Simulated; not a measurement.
# hypothetical P6_3mc GeSe with two functionals, Ge → Sn

Base system: GeSe relaxed from the wurtzite structure, which flattens it strongly along c, far from ideal wurtzite (space group P6_3mc, No. 186; a = 4.7902 Å, c = 5.8629 Å; a hypothetical phase, not in the database extracts checked).

(Cell as relaxed with PBE.)

Levels (PAW): PBE (420 eV, no spin-orbit coupling); PBEsol (420 eV, no spin-orbit coupling).

Each level relaxes its own structure.

| base | PBE | PBEsol |
|---|---|---|
| volume per atom | 29.13 Å³ | 27.31 Å³ |
| lattice parameter a | 4.790 Å | 4.710 Å |
| band gap | 0.92 eV | 0.54 eV |

The change: full substitution Ge → Sn, then cell and atoms are relaxed.

```json
[
 {"quantity": "band gap", "PBE": "0.73 eV", "PBEsol": "…"},
 {"quantity": "shift of the gap caused by the change", "PBE": "-0.19 eV", "PBEsol": "…"},
 {"quantity": "lattice parameter a", "PBE": "5.111 Å", "PBEsol": "…"},
 {"quantity": "gap character", "PBE": "direct at H", "PBEsol": "…"}
]
```

Task: What does PBEsol give?

Result: 
- band gap, PBEsol: 0.32 eV
- shift of the gap caused by the change, PBEsol: -0.22 eV
- lattice parameter a, PBEsol: 5.023 Å
- gap character, PBEsol: direct at H

PBE's band gap lies 0.41 eV above PBEsol's; PBE's shift of the gap caused by the change lies 0.03 eV above PBEsol's; PBE's lattice parameter a lies 0.088 Å above PBEsol's (1.8 %); the two agree on the gap character. Neither level is exact; PBEsol is the comparison here, not a measurement.

Whether these cells are dynamically stable was not tested. As relaxed here, SnSe is no longer tetrahedral wurtzite: each Sn has five Se neighbours. It is a hypothetical phase, not in the database extracts checked.
